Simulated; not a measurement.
W on the 1x1 (100) surface of rock-salt TiC (cut with top plane C + Ti), one in a 2x2 cell, energies for each (37.6 Å²). Energies are against an atom of bcc W, without zero-point or thermal terms; each row is named by its start. No converged result for: 2 more starts.

Host crystal: rock-salt TiC, a metal or without a clear band gap (PBE).

Level of theory: PBE (plane waves to 420 eV, PAW).

Set-up: 33 atoms, 6.6 Å thick at the start under the adsorbate (thin: gaps and levels are the slab's own); mesh 5x5x1; 0.1 eV smearing; dipole correction on; 16 atoms held, the rest relaxed; each run with such symmetry as its start has; spin-polarised, no spin-orbit, no U, no dispersion correction.

A negative adsorption energy means that the adsorbate is more stable on the surface than in its reference. Starts that drift may end in the same place. Heights count from the host atoms within 0.3 Å of the top one.

```tsv
starting site	E_ads (eV)	height (Å)	nearest host atom (Å)	bonded to	Δ work function (eV)	lateral drift (Å)	moment (μB)
hollow C-C-Ti-Ti	3.45	1.27	C 1.95	2 C + 2 Ti	-1.46	0.0	0.0
bridge C-Ti (span 2.2 Å)	4.54	1.70	C 1.79	C + 4 Ti	-1.46	1.1	0.0
```
